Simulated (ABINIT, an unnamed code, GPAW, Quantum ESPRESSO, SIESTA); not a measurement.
# One structure in several programs: BaSrMg6 (Amm2, 8 atoms in the cell)

Self-consistent single point.

```
CELL_PARAMETERS angstrom
      5.38590     0.00000     0.00000
      0.00000     3.63718     6.41578
      0.00000    -3.63718     6.41578
ATOMIC_POSITIONS crystal
  Ba 0.50000 0.66810 0.66810
  Sr 0.50000 0.16814 0.16814
  Mg 0.50000 0.67213 0.16751
  Mg 0.50000 0.16751 0.67213
  Mg 0.00000 0.81384 0.30254
  Mg 0.00000 0.30254 0.81384
  Mg 0.00000 0.35321 0.35321
  Mg 0.00000 0.85452 0.85452
```

All programs got the same cell, k-point mesh and kind of occupations (in the unnamed code's words: kpoints.mp_grid.grid = 3 3 3; scf.occupations.method = gaussian; scf.occupations.width = 0.05 eV); potentials, basis and cutoffs are each program's usual ones.

```tsv
code	model	pressure (GPa)	largest force (eV/Å)	k-points	cutoff
SIESTA	LDA PW92, numerical atomic orbitals DZP, PseudoDojo LDA standard norm-conserving potentials (rewritten from UPF to PSML)	0.32	0.316	14	grid 350 Ry
GPAW	LDA (Perdew-Wang 92), GPAW PAW datasets LDA (gpaw-data 1.0.1)	-1.67	0.125	8	800 eV
Quantum ESPRESSO	LDA (PZ), GBRV 1.5 ultrasoft (LDA) pseudopotentials	-1.75	0.120	8	40 Ry
unnamed code	LDA (PW92), PAW files made with PBE	-1.74	0.120	8	420 eV
ABINIT	LDA (PW92), PAW (JTH v2.0 LDA PAW)	-1.79	0.123	8	20 Ha
```

Size of the force on each atom (eV/Å):

```json
[
 {"code": "SIESTA", "Ba1": "0.153", "Sr2": "0.113", "Mg3": "0.037", "Mg4": "0.037", "Mg5": "0.316", "Mg6": "0.316", "Mg7": "0.220", "Mg8": "0.181"},
 {"code": "GPAW", "Ba1": "0.055", "Sr2": "0.024", "Mg3": "0.027", "Mg4": "0.027", "Mg5": "0.125", "Mg6": "0.125", "Mg7": "0.087", "Mg8": "0.039"},
 {"code": "Quantum ESPRESSO", "Ba1": "0.055", "Sr2": "0.020", "Mg3": "0.027", "Mg4": "0.027", "Mg5": "0.120", "Mg6": "0.120", "Mg7": "0.080", "Mg8": "0.038"},
 {"code": "unnamed code", "Ba1": "0.054", "Sr2": "0.019", "Mg3": "0.028", "Mg4": "0.028", "Mg5": "0.120", "Mg6": "0.120", "Mg7": "0.081", "Mg8": "0.037"},
 {"code": "ABINIT", "Ba1": "0.059", "Sr2": "0.021", "Mg3": "0.021", "Mg4": "0.021", "Mg5": "0.123", "Mg6": "0.123", "Mg7": "0.082", "Mg8": "0.044"}
]
```

The spread over the programs that give each value: pressure within 2.11 GPa; largest force within 0.196 eV/Å.

The starting cell comes from a database of computed structures (which also holds hypothetical and non-ambient phases and stackings), without a prior relaxation at this level. On the unnamed code's run: Without a gap this mesh is coarse (it stands for a supercell whose shortest vector is 16 Å).

Why do the programs differ, and what cannot be compared?

Differences of this kind can come from the potentials, where these differ, and from what each basis and cutoff leave unconverged. The zero of total energies and Fermi levels follows the potentials and each program's conventions, so they are not compared here. SIESTA uses small atom-centred bases, whose incompleteness enters pressures, forces and empty levels differently from a plane-wave cutoff. The unnamed code's pressure is given at a fixed set of plane waves, as the other plane-wave codes print theirs. The pressure of SIESTA (cutoff grid 350 Ry) stands apart; its basis, cutoff or potentials may be behind it, which these runs do not show. The same LDA comes in different parametrisations, which differ slightly. The programs reduce the same mesh by symmetry to different extents, which changes the work and not the result.

Left out of this page: Elk and FLEUR (not drawn, or without a comparable value).

The unnamed code is an electronic-structure program.

Keys are those of the unnamed code.
